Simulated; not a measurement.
A structure of fcc Ag (1 1 1) on diamond (1 1 1) (film strained to the substrate, started from cuts of the bulks and a machine-learned relaxation; slabs C56 and Ag12, which can lie off the formulas) off equilibrium:

```xyz
68
Lattice="5.0509 0.0000 0.0052 2.5255 4.3742 0.0133 2.8670 1.7021 25.2339" Properties=species:S:1:pos:R:3 pbc="T T T"
C      0.4692     1.6926     1.0809
C      4.0204     1.4046     1.1701
C      3.5336     2.8346     1.0304
C      5.0124     3.1277     1.1877
C      1.1843     1.2628     2.5011
C      3.8244     1.1725     2.6337
C      2.6681     3.3209     2.4639
C      5.1066     3.3966     2.6482
C      6.4121     4.0745     3.0419
C      3.8183     4.1449     3.0526
C      5.0567     1.9391     3.2065
C      2.5280     1.9072     3.0453
C      6.3693     4.0856     4.6159
C      3.8095     4.1212     4.6175
C      5.0714     1.9178     4.6981
C      2.5338     1.9096     4.6127
C      3.7945     2.6531     5.1541
C      6.3444     2.6400     5.1712
C      2.5617     0.4470     5.1176
C      5.0793     0.4486     5.1613
C      3.7976     2.6340     6.7016
C      6.3365     2.6300     6.7130
C      5.0743     4.8113     6.6854
C      7.5958     4.8083     6.7135
C      1.2853     1.1622     7.1982
C      3.8042     1.1662     7.1988
C      2.5414     3.3558     7.2314
C      5.0667     3.3569     7.2161
C      6.3293     1.1522     8.7449
C      3.8003     1.1547     8.7403
C      7.5890     3.3460     8.7782
C      5.0634     3.3477     8.7649
C      6.3243     4.0806     9.2856
C      3.8012     4.0782     9.2855
C      5.0634     1.8759     9.2551
C      2.5382     1.8748     9.2589
C      6.3217     4.0800    10.8376
C      3.7980     4.0773    10.8376
C      5.0598     1.8694    10.7980
C      2.5344     1.8691    10.7991
C      3.7970     2.6058    11.2889
C      6.3211     2.6089    11.2847
C      5.0586     4.7942    11.3943
C      7.5854     4.7940    11.3947
C      3.7952     2.6069    12.7890
C      6.3188     2.6119    12.7790
C      5.0554     4.7988    12.9983
C      7.5851     4.7972    12.9999
C      6.3187     1.2024    13.4394
C      3.7954     1.1956    13.4352
C      7.5811     3.2662    13.3893
C      5.0561     3.2686    13.3877
C      6.3182     1.8599    14.8359
C      3.7921     1.8486    14.8748
C      7.5653     2.6151    14.7917
C      5.0658     2.6267    14.7963
Ag     6.4528     5.1987    16.8315
Ag     6.4541     2.3055    17.1757
Ag     3.9347     3.7682    17.0411
Ag     8.0961     5.2145    19.4339
Ag     3.0992     2.3038    19.4312
Ag     5.5891     3.7988    19.4387
Ag     4.6985     5.2005    21.8372
Ag     4.7483     2.2610    21.8428
Ag     7.2567     3.7226    21.8187
Ag     6.1165     4.8121    24.1660
Ag     6.1520     1.7779    24.9344
Ag     8.8048     3.2574    24.2270
```

All values below come from PBE (plane waves to 420 eV, PAW). No spin–orbit coupling; the runs are not spin-polarised. Its k-point mesh 6×6×1, Fermi–Dirac width 0.05 eV.

Task: What forces act on the atoms (eV/Å, in the order given), and what is the pressure?

Result: 
```
atom      Fx      Fy      Fz
----  ------  ------  ------
C1     0.820  -0.577  -1.034
C2    -0.004   0.434   0.997
C3    -0.518   0.251  -0.330
C4    -0.380  -0.206   0.799
C5     0.206  -0.101   0.461
C6    -0.675  -0.144  -0.019
C7     0.899  -0.531   0.420
C8    -0.216   0.654  -0.052
C9    -0.510   0.268  -0.223
C10    0.123  -0.139   0.097
C11   -0.047  -0.010   0.342
C12    0.196  -0.030   0.043
C13    0.245  -0.151   0.489
C14   -0.041  -0.044   0.251
C15   -0.119   0.066  -0.259
C16    0.018   0.042   0.237
C17    0.132  -0.124  -0.198
C18   -0.067  -0.026  -0.058
C19   -0.202   0.074  -0.199
C20   -0.009   0.033  -0.012
C21   -0.046   0.060  -0.052
C22    0.045   0.033  -0.135
C23    0.078   0.011   0.087
C24    0.020   0.046  -0.114
C25   -0.075   0.029   0.016
C26    0.021  -0.029   0.030
C27   -0.004   0.000  -0.048
C28    0.035  -0.026  -0.061
C29    0.040   0.053   0.004
C30   -0.003   0.072   0.004
C31    0.026   0.017  -0.021
C32   -0.009   0.002   0.071
C33    0.025   0.073  -0.005
C34   -0.017   0.090  -0.007
C35   -0.007  -0.026   0.150
C36   -0.007  -0.006   0.158
C37    0.002  -0.098   0.192
C38    0.013  -0.104   0.183
C39    0.009   0.087   0.087
C40    0.020   0.072   0.055
C41   -0.023   0.108   0.166
C42    0.010   0.010   0.224
C43   -0.008   0.160  -0.600
C44    0.009   0.139  -0.614
C45    0.016  -0.062   0.054
C46   -0.020   0.004   0.196
C47    0.105  -0.045   0.072
C48   -0.120  -0.009   0.089
C49    0.026  -1.462  -0.686
C50   -0.022  -0.888  -0.386
C51   -0.043   1.382  -0.376
C52    0.030   1.341  -0.387
C53   -0.118  -0.616   1.418
C54    0.123  -0.652   0.610
C55    0.825   0.492   0.316
C56   -0.837   0.517   0.178
Ag57  -0.032  -0.363   0.224
Ag58   0.038  -0.126  -0.393
Ag59   0.061   0.111  -0.552
Ag60  -0.015  -0.032  -0.049
Ag61  -0.046  -0.015   0.011
Ag62   0.037  -0.024  -0.076
Ag63  -0.042  -0.038   0.060
Ag64  -0.005  -0.074   0.069
Ag65   0.013  -0.035   0.044
Ag66  -0.070   0.105  -0.496
Ag67   0.014  -0.019  -0.856
Ag68   0.075  -0.002  -0.609
```

Pressure: 0.53 GPa.
